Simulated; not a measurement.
Take an 8-atom supercell of W in the bcc (W type) structure (space group Im-3m, No. 229; a = 3.184 Å) at its relaxed geometry as the base.

The values are results of PBE (plane waves to 420 eV, PAW, scalar-relativistic without spin-orbit coupling), earlier PAW set, not measurements.

One neutral defect a cell, atoms relaxed at fixed cell.

One change was made to it. Results:

The largest displacement of a host atom from its site in the perfect cell comes out as 0.36 Å; the pressure grows by 25.1 GPa to 24.9 GPa.

Problem. Which of these changes matches the shifts?
A) W interstitial (started 1.68 Å from the nearest host atom)
B) I on a W site
C) Li interstitial (started 1.59 Å from the nearest host atom)
D) Ir on a W site

Solution. C, Li interstitial (started 1.59 Å from the nearest host atom). For comparison, the largest displacement of a host atom from its site in the perfect cell in the other runs: Ir on a W site gives 0.07 Å; W interstitial (started 1.68 Å from the nearest host atom) gives 1.66 Å; I on a W site gives 0.07 Å.

The cell is small, so the values are those of an ordered compound at a high defect concentration; dilute-limit values will differ. The final runs are not spin-polarised.

The program is a first-principles code.
